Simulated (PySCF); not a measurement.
PySCF 2.14.0, M06-L/def2-svp, df: In(H)3(NMe3) (CN(C)C.[InH3]), 17 atoms. The geometry is a generated start, not checked to be a minimum at this level.

```yaml
task: energy and gradient
method: m06-l
basis: def2-svp
two_electron_scheme: density fitting
mol.max_memory: 7000 MB
mf.init_guess: minao (default)
mf.DIIS: CDIIS (default)
mf.diis_space: 8 (default)
mf.conv_tol: 1e-09 (default)
effective_core_potentials: those of the basis set, past Kr
basis functions (reference run): 142
grid points (reference run): 1311152
```

```xyz
17

In     0.9828     1.4026     1.2731
H      2.2327     0.4354     1.8842
H      1.3835     2.5810     0.1269
H     -0.2879     1.7853     2.3251
C      0.1167     0.2498    -1.5109
N     -0.1026    -0.1420    -0.1281
C     -1.5264    -0.1483     0.1683
C      0.4674    -1.4565     0.1179
H     -0.3568    -0.4549    -2.2090
H      1.1895     0.2870    -1.7064
H     -0.2953     1.2473    -1.6713
H     -1.6747    -0.4317     1.2115
H     -2.0706    -0.8483    -0.4787
H     -1.9252     0.8579     0.0275
H      0.0021    -2.2228    -0.5153
H      1.5401    -1.4235    -0.0828
H      0.3248    -1.7183     1.1679
```

Yardstick: the run with mf.grids.level = 8, mf.grids.prune = nwchem_prune (default), which is not proven converged either. Each setting ran once; only counts and results are compared.

Settings tried, all else as in the reference:
- mf.grids.level = 3 (default), mf.grids.atom_grid = 99×590
- mf.grids.level = 3 (default), mf.grids.prune = treutler_prune
- mf.grids.level = 3 (default), mf.grids.atom_grid = 75×302
- mf.grids.level = 3 (default), mf.grids.atom_grid = 35×110
- mf.grids.level = 6
- mf.grids.level = 4
- mf.grids.level = 3 (default)
- mf.grids.level = 5
- mf.grids.level = 3 (default), no pruning
- mf.grids.level = 2
- mf.grids.level = 0
- mf.grids.level = 1
- mf.grids.level = 3 (default), mf.grids.atom_grid = 50×194

### Question
Which settings reproduce the reference to 10 meV/atom in energy, 100 meV/Å in forces (largest component)?

### Answer
Within it: mf.grids.level = 6; mf.grids.level = 4; mf.grids.level = 3 (default), mf.grids.atom_grid = 99×590; mf.grids.level = 5; mf.grids.level = 2; mf.grids.level = 3 (default); mf.grids.level = 3 (default), no pruning; mf.grids.level = 3 (default), mf.grids.atom_grid = 75×302; mf.grids.level = 1. At the edge (between 0.75 and 1.33 times the tolerance): mf.grids.level = 3 (default), mf.grids.prune = treutler_prune. Outside: mf.grids.level = 3 (default), mf.grids.atom_grid = 50×194; mf.grids.level = 3 (default), mf.grids.atom_grid = 35×110; mf.grids.level = 0.

| setting | grid points | energy against the reference | difference in forces (largest component) |
|---|---|---|---|
| the reference | 1311152 | — | — |
| mf.grids.level = 6 | 737488 | −0.0019 meV/atom | 1.3 meV/Å |
| mf.grids.level = 4 | 334328 | −0.011 meV/atom | 1.4 meV/Å |
| mf.grids.level = 3 (default), mf.grids.atom_grid = 99×590 | 551976 | −0.0034 meV/atom | 2.4 meV/Å |
| mf.grids.level = 5 | 500856 | −0.0055 meV/atom | 3.3 meV/Å |
| mf.grids.level = 2 | 123128 | −0.045 meV/atom | 10 meV/Å |
| mf.grids.level = 3 (default) | 195832 | +0.069 meV/atom | 11 meV/Å |
| mf.grids.level = 3 (default), no pruning | 313032 | +0.065 meV/atom | 11 meV/Å |
| mf.grids.level = 3 (default), mf.grids.atom_grid = 75×302 | 247608 | +0.10 meV/atom | 11 meV/Å |
| mf.grids.level = 1 | 58416 | +1.1 meV/atom | 46 meV/Å |
| mf.grids.level = 3 (default), mf.grids.prune = treutler_prune | 170464 | −0.069 meV/atom | 99 meV/Å |
| mf.grids.level = 3 (default), mf.grids.atom_grid = 50×194 | 112256 | −14 meV/atom | 150 meV/Å |
| mf.grids.level = 3 (default), mf.grids.atom_grid = 35×110 | 48920 | −17 meV/atom | 270 meV/Å |
| mf.grids.level = 0 | 14568 | +19 meV/atom | 890 meV/Å |

Total energies are compared; such shifts often cancel in part in energy differences. The gradients leave out the derivatives of the grid weights. The tolerance is a choice made for this comparison.
